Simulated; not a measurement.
zinc blende ZnS, (001) cell, strained to ZnSe -3.0% (held in plane at the lattice of ZnSe strained by -3 %): strain +2.16 and +2.16 % in plane, -2.53 % along the normal after relaxing.

```xyz
4
Lattice="3.9323 0.0000 0.0000 0.0000 3.9323 0.0000 0.0000 0.0000 5.3059" Properties=species:S:1:pos:R:3 pbc="T T T"
Zn     0.0000     0.0000     0.0000
S      1.9662     0.0000     1.3265
Zn     1.9662     1.9662     2.6529
S      0.0000     1.9662     3.9794
```

Levels used, each named beside its values: PBE (plane waves to 420 eV, PAW); r2SCAN (plane waves to 500 eV, PAW); PBE with spin-orbit coupling (plane waves to 420 eV, PAW); HSE06 (plane waves to 420 eV, PAW); HSE06 with spin-orbit coupling (plane waves to 420 eV, PAW). Geometries and values that name no level are of the first. Values not marked SOC have no spin–orbit coupling; PBE gaps are too small against experiment. Its k-point mesh 8×8×6, Fermi–Dirac width 0.01 eV. HSE06 ran on meshes of its own (5×5×4, 4×4×3); its edges and gaps are taken over the mesh and over extra points off it, mostly where PBE has its edges.

All levels ran on one geometry.

```json
[
 {"level": "PBE", "mesh": "8×8×6", "gap (eV)": "1.84", "valence edge over the mean potential (eV)": "2.13", "conduction edge (eV)": "3.97"},
 {"level": "r2SCAN", "mesh": "8×8×6", "gap (eV)": "2.38", "valence edge over the mean potential (eV)": "1.85", "conduction edge (eV)": "4.23"},
 {"level": "HSE06", "mesh": "5×5×4", "gap (eV)": "[?]", "valence edge over the mean potential (eV)": "[?]", "conduction edge (eV)": "[?]"},
 {"level": "PBE+SOC", "mesh": "8×8×6", "gap (eV)": "1.83", "valence edge over the mean potential (eV)": "2.13", "conduction edge (eV)": "3.97"},
 {"level": "HSE06+SOC", "mesh": "4×4×3", "gap (eV)": "[?]", "valence edge over the mean potential (eV)": "[?]", "conduction edge (eV)": "[?]"}
]
```

Task: Fill in the missing entries.

Result: 
- HSE06, gap (eV): 3.04
- HSE06, valence edge over the mean potential (eV): 1.41
- HSE06, conduction edge (eV): 4.44
- HSE06+SOC, gap (eV): 3.03
- HSE06+SOC, valence edge over the mean potential (eV): 1.42
- HSE06+SOC, conduction edge (eV): 4.45
